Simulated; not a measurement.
Start from BN in the h-BN type structure (space group P6_3/mmc, No. 194; a = 2.500 Å, c = 6.412 Å; layered, stacked along the Cartesian z axis).

Method: plane-wave PAW DFT at the PBEsol-D3(BJ) level (unnamed code 420 eV), without spin-orbit coupling.

One change was made to it. Results:

The band gap drops by 0.21 eV, from 4.08 eV to 3.87 eV; the gap character changes from indirect, k = (0.267, 1/3, 0) in the run's primitive reciprocal basis → M to indirect, k = (0.267, 0.267, 0) in the run's primitive reciprocal basis → L–M (50 % along); the shortest interatomic distance drops by 0.009 Å, from 1.444 Å to 1.435 Å; the density goes up by 0.38 g/cm³ (2.37 g/cm³ → 2.75 g/cm³).

Q: Which of these changes matches the shifts?
A. pressure 60 GPa
B. pressure −1 GPa
C. pressure 9 GPa
D. pressure 30 GPa

A: C, pressure 9 GPa. For comparison, the band gap in the other runs: pressure −1 GPa gives 4.16 eV; pressure 60 GPa gives 3.49 eV; pressure 30 GPa gives 3.65 eV.

From pressure 30 GPa on, the axis ratios lie over 15 % from the base's, so the cell there is far from its starting form. Load acts through the strain it causes; cell and atoms are relaxed under it. Whether these cells are dynamically stable was not tested. Competing high-pressure phases were not computed.
